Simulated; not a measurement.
HfN: stress against strain

HfN (rock salt, Fm-3m, 11.760 Å³/atom at rest) under an equal strain ε in the (001) plane with the normal axis free, as in a coherent film. PBE in a plane-wave DFT program (PAW, default set), 420 eV, 22×22×22 Γ-centred mesh, Fermi-Dirac smearing 0.10 eV; ions are relaxed within the symmetry of each cell. Stress is positive for a compressed cell.

Here s stands for strain and y for stress xx.

```csv
strain (%),stress xx (GPa)
-3.00,?
-1.50,10.55
-1.00,6.80
-0.50,3.30
0.00,0.00
0.50,-3.09
1.00,-5.98
1.50,-8.68
```

Question: Using a straight line, estimate the missing y at s = -3.00 from the other rows, showing the fit.

Answer: Means: s 0, y 0.414. About the means, the sum of products is -44.820 and the sum of squares of s is 7.0000; the slope is their ratio. Least squares gives y = 0.414 - 6.4029·s. Residuals (row less fit): 0.532, -0.017, -0.315, -0.414, -0.303, 0.009, 0.510; standard error 0.426 (degrees of freedom: 5). The slope gives the biaxial elastic modulus of this plane = 640 ± 16 GPa. At the withheld row, y = 0.414 - 6.4029 × (-3.0) = 19.623 GPa. The calculation gives 23.30 GPa, 3.677 GPa above the prediction (11.5 % of the range of y in the table). The row lies outside the fitted rows, so this is an extrapolation. From the scatter of the fitted rows alone, a prediction at this place has a standard error of 0.663 GPa, so the miss is 5.5 times that.

One order more, fitted to all 13 runs of the series, follows each within 0.13, so the miss is the next term of a smooth law. In a metal these values are sensitive to mesh and smearing; energies are taken to zero smearing, stresses follow the free energy. Rows are the converged runs of the series near zero and its far end; series whose fitted rows scatter by over a few per cent of the range, as at a crossing or softening among them, aren't shown in this form. Most that stay on the fit to the last digits aren't either.
